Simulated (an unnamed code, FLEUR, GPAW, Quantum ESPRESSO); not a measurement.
**One structure in several programs: Co₃Si (P6_3/mmc, 8 atoms in the cell)**

Self-consistent single point.

```yaml
crystal:
  lattice:
    - [5.06406, 0.00000, 0.00000]
    - [-2.53203, 4.38560, 0.00000]
    - [0.00000, 0.00000, 4.04271]
  atoms:
    - { symbol: Co, position: [0.16748, 0.33495, 0.75000] }
    - { symbol: Co, position: [0.83252, 0.66505, 0.25000] }
    - { symbol: Co, position: [0.83252, 0.16748, 0.25000] }
    - { symbol: Co, position: [0.16748, 0.83252, 0.75000] }
    - { symbol: Co, position: [0.66505, 0.83252, 0.75000] }
    - { symbol: Co, position: [0.33495, 0.16748, 0.25000] }
    - { symbol: Si, position: [0.66667, 0.33333, 0.75000] }
    - { symbol: Si, position: [0.33333, 0.66667, 0.25000] }
```

Shared settings, as the unnamed code writes them: kpoints.mp_grid.grid = 5 5 6; scf.occupations.method = gaussian; scf.occupations.width = 0.0037 Ry. Potentials and cutoffs stand in the table.

| code | model | pressure (GPa) | largest force (eV/Å) | cutoff |
|---|---|---|---|---|
| FLEUR | LDA (Perdew-Zunger), all-electron FLAPW (FLEUR), scalar-relativistic valence | – | 0.219 | Kmax 4.6 1/bohr |
| GPAW | LDA (Perdew-Wang 92), GPAW PAW datasets LDA (gpaw-data 1.0.1) | -27.55 | 0.224 | 800 eV |
| Quantum ESPRESSO | LDA (PZ), PSlibrary PAW (LDA) pseudopotentials | -28.68 | 0.221 | 55 Ry |
| unnamed code | LDA (PW92), PAW files made with PBE | -28.69 | 0.221 | default |

A dash marks a value that a program does not give, or that is left out as unsure.

Spin polarisation is off in all four runs. A ferromagnetic state, which so cobalt-rich a compound may well prefer, was not tried, so the pressures and forces are those of the non-magnetic state.

The spread over the programs that give each value: pressure within 1.14 GPa; largest force within 0.005 eV/Å.

FLEUR treats all electrons, but the usual bases taken here (sphere radii, linearisation, local orbitals, empty states) were not tested for convergence, so the values are no reference for the others. The unnamed code's pressure is given at a fixed set of plane waves, as the other plane-wave codes print theirs; with its correction for the finite basis it is -28.61 GPa. The same LDA comes in different parametrisations, which differ slightly. In the pressure, GPAW (by 1.13) lies more than 1 GPa from the median of the plane-wave programs.

The starting cell comes from a database of computed structures (which also holds hypothetical and non-ambient phases and stackings), without a prior relaxation at this level. Its lattice was rescaled by a random factor within 2.5 % of one.

Keys are those of the unnamed code.
